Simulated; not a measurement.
# GaSe (P-6m2, No. 187)

Method: PBE-D3(BJ) (PAW).

Numerical settings: plane-wave cutoff 500 eV, 12×12×2 k mesh (along the axes of the cell as run), Fermi–Dirac smearing 0.05 eV, scalar-relativistic PAW data made under PBE.

Cell: relaxed at this level.

| Quantity | Value |
|---|---|
| equilibrium volume per atom | 24.44 Å³/atom |
| equilibrium lattice constant a | 3.772 Å |
| lattice parameter c | 15.870 Å |

Computing time: around 4 core-minutes (rough).

The program is a first-principles code.
